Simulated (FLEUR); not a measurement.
Worked example: self-consistent single point of a (001) slab of Zr (cut from a parent of space group no. 194; 8 atoms in the cell) in FLEUR.

Level of theory: PBE, all-electron FLAPW (FLEUR, film geometry), scalar-relativistic valence.

The input file:

Input of the input generator:

```
Zr
&input film=t /
6.1343340618 0.0000000923 0.0000000000
-3.0671671108 5.3124890867 0.0000000000
0.0000000000 0.0000000000 43.2325781488 40.2325781488
1.0
1.0 1.0 1.0

8
40 0.6666666667 0.3333333333 -17.1162890744
40 0.3333333333 0.6666666667 -12.2259597816
40 0.6666666667 0.3333333333 -7.3355394557
40 0.3333333333 0.6666666667 -2.4452101629
40 0.6666666667 0.3333333333 2.4452101629
40 0.3333333333 0.6666666667 7.3355394557
40 0.6666666667 0.3333333333 12.2259597816
40 0.3333333333 0.6666666667 17.1162890744

&comp jspins=1 /
&kpt div1=5 div2=5 div3=1 /
&end /
```

```xml
<?xml version="1.0" encoding="UTF-8" standalone="no"?>
<fleurInput fleurInputVersion="0.39">
   <comment>
      Zr                                                                                                  
   </comment>
   <calculationSetup>
      <cutoffs Kmax="3.8" Gmax="11.4" GmaxXC="11.4" numbands="0"/>
      <scfLoop itmax="60" minDistance="0.00001" maxIterBroyd="25" imix="Anderson" alpha="0.05" precondParam="0.8" spinf="2.0"/>
      <coreElectrons ctail="T" frcor="F" kcrel="0" coretail_lmax="0"/>
      <xcFunctional name="pbe" relativisticCorrections="F"/>
      <magnetism jspins="1"/>
      <soc l_soc="F" theta="0.0" phi="0.0" spav="F"/>
      <expertModes spex="0" secvar="F"/>
      <geometryOptimization l_f="T" forcealpha="1.0" forcemix="BFGS" epsdisp="0.00001" epsforce="0.00001"/>
      <ldaU l_linMix="F" mixParam="0.05" spinf="1.0"/>
   </calculationSetup>
   <cell>
      <bzIntegration valenceElectrons="96.0" mode="hist" fermiSmearingEnergy="0.00367493">
         <kPointListSelection listName="default-1"/>
         <!-- k-points included here -->
         <xi:include xmlns:xi="http://www.w3.org/2001/XInclude" href="kpts.xml"> </xi:include>
      </bzIntegration>
      <!-- symmetry operations included here -->
      <xi:include xmlns:xi="http://www.w3.org/2001/XInclude" href="sym.xml"> </xi:include>
      <filmLattice scale="1.0" dVac="41.0300" dTilda="43.5300">
         <bravaisMatrixFilm>
            <row-1>    6.1343340617999997     0.0000000923000000</row-1>
            <row-2>   -3.0671671107999998     5.3124890867000003</row-2>
         </bravaisMatrixFilm>
         <vacuumEnergyParameters vacuum="1" spinUp="-.25" spinDown="-.25"/>
      </filmLattice>
   </cell>
   <atomSpecies>
      <species name="Zirconium (Zr)" element="Zr" atomicNumber="40">
         <mtSphere radius="2.63" gridPoints="925" logIncrement="0.014"/>
         <atomicCutoffs lmax="10" lnonsphr="8"/>
         <electronConfig flipSpins="F">
            <coreConfig>(1s1/2) (2s1/2) (2p1/2) (2p3/2) (3s1/2) (3p1/2) (3p3/2) (3d3/2) (3d5/2)</coreConfig>
            <valenceConfig>(4s1/2) (4p1/2) (4p3/2) (5s1/2) (4d3/2) (4d5/2)</valenceConfig>
            <stateOccupation state="(4d3/2)" spinUp="0.4" spinDown="0.4"/>
            <stateOccupation state="(4d5/2)" spinUp="0.6" spinDown="0.6"/>
         </electronConfig>
         <energyParameters s="5" p="5" d="4" f="4"/>
         <lo type="SCLO" l="0" n="4" eDeriv="0"/>
         <lo type="SCLO" l="1" n="4" eDeriv="0"/>
      </species>
   </atomSpecies>
   <atomGroups>
      <atomGroup species="Zirconium (Zr)">
         <filmPos label="                   1">-1.000/3.000 1.000/3.000 -17.1162890744</filmPos>
         <filmPos label="                   8">1.000/3.000 -1.000/3.000 17.1162890744</filmPos>
         <force calculate="T" relaxXYZ="TTT"/>
      </atomGroup>
      <atomGroup species="Zirconium (Zr)">
         <filmPos label="                   2">1.000/3.000 -1.000/3.000 -12.2259597816</filmPos>
         <filmPos label="                   7">-1.000/3.000 1.000/3.000 12.2259597816</filmPos>
         <force calculate="T" relaxXYZ="TTT"/>
      </atomGroup>
      <atomGroup species="Zirconium (Zr)">
         <filmPos label="                   3">-1.000/3.000 1.000/3.000 -7.3355394557</filmPos>
         <filmPos label="                   6">1.000/3.000 -1.000/3.000 7.3355394557</filmPos>
         <force calculate="T" relaxXYZ="TTT"/>
      </atomGroup>
      <atomGroup species="Zirconium (Zr)">
         <filmPos label="                   4">1.000/3.000 -1.000/3.000 -2.4452101629</filmPos>
         <filmPos label="                   5">-1.000/3.000 1.000/3.000 2.4452101629</filmPos>
         <force calculate="T" relaxXYZ="TTT"/>
      </atomGroup>
   </atomGroups>
   <output dos="F" band="F" slice="F">
      <checks vchk="F" cdinf="F"/>
      <bandDOS minEnergy="-.5*Htr" maxEnergy="0.5*Htr" sigma="0.015" storeEVData="T"/>
      <vacuumDOS vacdos="F" integ="F" star="F" nstars="0" locx1="0.0" locy1="0.0" locx2="0.0" locy2="0.0" nstm="0" tworkf="0.0"/>
      <unfoldingBand unfoldBand="F" supercellX="1" supercellY="1" supercellZ="1"/>
      <plotting iplot="0" polar="F">
         <plot TwoD="T" vec1="  1.0  0.0  0.0" vec2="  0.0  1.0  0.0" vec3="  0.0  0.0  1.0" zero="  0.0  0.0 -0.5" file="plot"/>
      </plotting>
      <chargeDensitySlicing numkpt="0" minEigenval="0.0" maxEigenval="0.0" nnne="0" pallst="F"/>
      <specialOutput eonly="F"/>
      <magneticCircularDichroism mcd="F" energyLo="-10.0" energyUp="0.0"/>
   </output>
  <!-- We include the file relax.xml here to enable relaxations (see documentation) -->
  <xi:include xmlns:xi="http://www.w3.org/2001/XInclude" href="relax.xml"> <xi:fallback/> </xi:include>
</fleurInput>
```

Output (repeated stretches shortened):

```
 Iteration:     1   Distance:       7.42442042 me/bohr^3
 Iteration:     2   Distance:       6.63417934 me/bohr^3
 Iteration:     3   Distance:       4.14824862 me/bohr^3
 Iteration:     4   Distance:       4.05995393 me/bohr^3
 Iteration:     5   Distance:       1.64950100 me/bohr^3
   [... 51 lines left out ...]
 Iteration:    57   Distance:       0.00008609 me/bohr^3
 Iteration:    58   Distance:       0.00006944 me/bohr^3
 Iteration:    59   Distance:       0.00003666 me/bohr^3
 Iteration:    60   Distance:       0.00004946 me/bohr^3
 Run finished successfully
 Stop message:
   all done

[file out, last iteration]
             iter=     60
[...]
          vacuum :                            -0.0053134233
 9990nmzxy=  100
 9992nmzdiff=  153
          vacuum :                            -0.0423688788
          total density-effective poten   -4.6956172434E+04
          vacuum :                            -0.0311233350
   [... lines left out ...]
          first approx. to ef    (T=0)  :  -0.151235 htr   (energy of the highest occ. eigenvalue)
FERHIS:  Fermi-Energy by histogram:
          bandgap                     :   0.002424 htr
          charge neutrality (T=0)     :   0.000000    (zero if the highest occ. eigenvalue is "entirely" occupied)
     EF_NEWTON:  Adjust Fermi-Energy by Newton-Method.
 Direct bandgap for spin            1 :    5.7328302600425651E-003  Htr
 ---->    free energy=                    -28793.6692493670 htr
   [... lines left out ...]
      extrapolation for T->0
 ---->    total electron energy=          -28793.6631131506 htr
 ***** TOTAL FORCES ON ATOMS *****
 TOTAL FORCE FOR ATOM TYPE=  1  X= -3.067   Y=  1.771   Z=-17.116
                       FX_TOT= 0.000000 FY_TOT= 0.000000 FZ_TOT= 0.010092
 TOTAL FORCE FOR ATOM TYPE=  2  X=  3.067   Y= -1.771   Z=-12.226
                       FX_TOT= 0.000000 FY_TOT= 0.000000 FZ_TOT=-0.010409
 TOTAL FORCE FOR ATOM TYPE=  3  X= -3.067   Y=  1.771   Z= -7.336
                       FX_TOT= 0.000000 FY_TOT= 0.000000 FZ_TOT= 0.001490
 TOTAL FORCE FOR ATOM TYPE=  4  X=  3.067   Y= -1.771   Z= -2.445
                       FX_TOT= 0.000000 FY_TOT= 0.000000 FZ_TOT= 0.000762
No new postions, force convergence required= 0.00001; max force distance= 0.00000
---->    distance of charge densities for spin  1                 it=   60:     0.000049 me/bohr**3
[...]
```

The run ended unconverged after 60 iterations: the density distance was still above the set 0.00001 me/bohr^3. The band gaps in the log are only spacings between levels at the few k-points of the 5 × 5 mesh. Zr is a metal.

The starting cell has typed, rounded lattice constants, without a prior relaxation at this level. The slab is cut from that crystal, and its faces are unrelaxed. Its lattice was rescaled by up to half a per cent. Values depend on the basis (sphere radii, cutoffs, local orbitals), which need not be converged.

Cost on one core of a shared machine: roughly 10 min.
